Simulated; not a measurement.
**How the equilibrium lattice constant a of MgTe (model structure, started from the h-BN type, P6₃/mmc, No. 194, 4 atoms in the cell) moves with the method**

No measured value is used here.

**Question.** Put these levels in order of the equilibrium lattice constant a that they give for MgTe (model structure, started from the h-BN type, P6₃/mmc, No. 194, 4 atoms in the cell), smallest first: PBE, PBE-D3(BJ), PBEsol.

**Answer.** PBE-D3(BJ) (4.831 Å), PBEsol (4.860 Å), PBE (4.901 Å)

The program's density-functional and Hartree–Fock values are scalar-relativistic unless marked +SOC, with PAW data made under PBE.

A model structure was made by putting elements into a prototype or built by hand; it is no filed structure, need not be a known phase, and can be a saddle point held by its symmetry.
